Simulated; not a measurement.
# SnS₂ (P6₃mc, No. 186; cell taken from a computed entry)

Level of theory: PBE-D3(BJ) (plane waves, PAW).

Settings: plane-wave cutoff 500 eV, scalar-relativistic PAW data made under PBE.

Cell: relaxed at this level.

- equilibrium volume per atom = 22.63 Å³/atom
- lattice parameter a = 3.668 Å
- c axis length = 11.651 Å

Note: the relaxation could not lower the start's symmetry, so the cell can be a saddle point above a distorted one.

Spin–orbit coupling is not included.
